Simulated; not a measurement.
Starting structure for a constructed model of the (100) surface of fcc Al, a layer of Co in place of the second plane (bottom of the slab: a bare face, its two planes held).

```
CELL_PARAMETERS angstrom
      2.85810     0.00000     0.00000
      0.00000     2.85810     0.00000
      0.00000     0.00000    26.50000
ATOMIC_POSITIONS crystal
  Al 0.50000 0.50000 0.30821
  Al 0.00000 0.00000 0.38447
  Al 0.50000 0.50000 0.46074
  Al 0.00000 0.00000 0.53700
  Co 0.50000 0.50000 0.61440
  Al 0.00000 0.00000 0.69179
```

Computed with PBE (plane waves to 420 eV, PAW).

Model: 6-atom slab, 10.2 Å thick at the start (thin: gaps and levels are the slab's own), 13x13x1 mesh, Fermi-Dirac 0.1 eV, dipole correction, 2 atoms held, the rest relaxed; symmetry of the start imposed; spin-polarised, no spin-orbit, no U. Held atoms (counted from 1): 1, 2.

Q: Which atoms move most when this structure relaxes, how far, and what energy is gained?

A: the energy falls by 1.43 eV; 1 Al–Al bonds formed. The run ends with a moment of 0.4 μB a cell. In PBE it lies 0.07 eV a 1x1 cell over the lowest computed structure of the same composition (a layer of Co in place of the third plane). Moves over a fifth of the largest (Å, atoms counted from 1):

```csv
atom,Δx,Δy,Δz
Al6,0.00,0.00,-1.11
Co5,0.00,0.00,-0.36
```

Path of the relaxation:

```tsv
step	E − E_final (eV)	largest force component (eV/Å)
1	1.425	1.397
2	0.910	1.539
3	0.421	1.286
4	0.152	0.743
5	0.044	0.250
6	0.009	0.067
7	0.000	0.005
```
